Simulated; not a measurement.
The parent structure is ZrN in the rock salt structure (space group Fm-3m, No. 225; a = 4.5864 Å; relaxed with 0.1 eV smearing). Axes: x, y, z lie along the cube axes.

Structures relaxed with DFT with r2SCAN, PAW potentials and a 500 eV plane-wave cutoff, spin-orbit coupling left out.

Base:

Simulated powder pattern, Cu Kα1, λ = 1.54056 Å (kinematic, ideal powder, no thermal factors, no anomalous dispersion; the 14 strongest lines at most, above 2 %, up to 2θ = 90°):

```csv
2θ (°),I/Imax (%),hkl
33.82,100,(111)
39.25,89,(200)
56.72,57,(220)
67.70,43,(311)
71.15,19,(222)
84.41,9.0,(400)
```

After one change:

Simulated powder pattern, Cu Kα1, λ = 1.54056 Å (kinematic, ideal powder, no thermal factors, no anomalous dispersion; the 14 strongest lines at most, above 2 %, up to 2θ = 90°):

| 2θ (°) | I/Imax (%) |
|---|---|
| 33.15 | 87 |
| 33.89 | 82 |
| 34.10 | 81 |
| 34.41 | 79 |
| 39.04 | 100 |
| 39.24 | 99 |
| 39.72 | 95 |
| 56.09 | 33 |
| 56.22 | 33 |
| 56.26 | 32 |
| 56.83 | 31 |
| 57.61 | 30 |
| 58.03 | 29 |
| 69.58 | 17 |

What was done to the base?
A) strain tensor (xx, yy, zz, yz, xz, xy) = (+0.55, −1.08, +0.08, −1.56, −0.49, +1.13) %
B) uniaxial strain ε_yy = −0.16 %
C) isotropic strain +3.86 %
D) uniaxial stress, 3 GPa compression along z

A, strain tensor (xx, yy, zz, yz, xz, xy) = (+0.55, −1.08, +0.08, −1.56, −0.49, +1.13) %. Its volume per atom is 12.00 Å³ against 12.06 Å³, and its space group is P-1 (No. 2).

Beyond what the load breaks, stability against distortions was not tested. The final runs are not spin-polarised.
